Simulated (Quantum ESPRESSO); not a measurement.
## How far to go with the k-point mesh: CsPbCl3 (P4mm, 5 atoms in the cell)

```yaml
crystal:
  lattice:
    - [5.63805, 0.00000, 0.00000]
    - [0.00000, 5.63805, 0.00000]
    - [0.00000, 0.00000, 5.63805]
  atoms:
    - { symbol: Cs, position: [0.00000, 0.00000, 0.00887] }
    - { symbol: Pb, position: [0.50000, 0.50000, 0.50000] }
    - { symbol: Cl, position: [0.50000, 0.00000, 0.50000] }
    - { symbol: Cl, position: [0.00000, 0.50000, 0.50000] }
    - { symbol: Cl, position: [0.50000, 0.50000, 0.00000] }
```

Method: PBE, GBRV 1.5 ultrasoft (PBE) pseudopotentials (plane waves; Quantum ESPRESSO).

Base settings: ecutwfc = 40 Ry; ecutrho = 200 Ry; occupations = smearing; smearing = fermi-dirac; degauss = 0.0036749 Ry; potentials = {Cs: cs_pbe_v1.uspp.F.UPF, Pb: pb_pbe_v1.uspp.F.UPF, Cl: cl_pbe_v1.4.uspp.F.UPF}; K_POINTS = automatic 2 2 2 0 0 0; conv_thr = 1e-10 Ry; mixing_beta = 0.3.

Only quantities that move along the ladder and can be compared are tabulated.

The count of work is k-points × plane waves × bands × iterations; it is no time. 

The starting cell has typed, rounded lattice constants, without a prior relaxation at this level. Its lattice was rescaled by up to half a per cent. One atom was moved a little off its site on purpose.

```tsv
K_POINTS	free energy less the last step's (meV/atom)	pressure (GPa)	largest difference of a force vector from the last step's (eV/Å)	count of work / last
automatic 1 1 1 0 0 0	-658.49	-2.11	0.055	0.0051
automatic 2 2 2 0 0 0	109.90	2.43	0.002	0.031
automatic 3 3 3 0 0 0	-17.67	0.93	0.000	0.033
automatic 4 4 4 0 0 0	4.27	1.27	0.000	0.092
automatic 5 5 5 0 0 0	-1.08	1.16	0.000	0.092
automatic 6 6 6 0 0 0	0.31	1.20	0.000	0.21
automatic 7 7 7 0 0 0	-0.09	1.19	0.000	0.20
automatic 8 8 8 0 0 0	0.03	1.19	0.000	0.38
automatic 10 10 10 0 0 0	0.00	1.19	0.000	0.65
automatic 13 13 13 0 0 0	0.00	1.19	0.000	1.0
```

Coarsest K_POINTS that holds the forces within 0.02 eV/Å of the last step, with all finer ones: automatic 2 2 2 0 0 0, at 0.031 of the last step's count of work; the step before is off by 0.055 eV/Å.

Coarsest K_POINTS that holds the free energy within 1 meV/atom of the last step, with all finer ones: automatic 6 6 6 0 0 0, at 0.21 of the last step's count of work; the step before is off by 1.1 meV/atom.

Coarsest K_POINTS that holds the pressure within 0.5 GPa of the last step, with all finer ones: automatic 3 3 3 0 0 0, at 0.033 of the last step's count of work; the step before is off by 1.2 GPa.
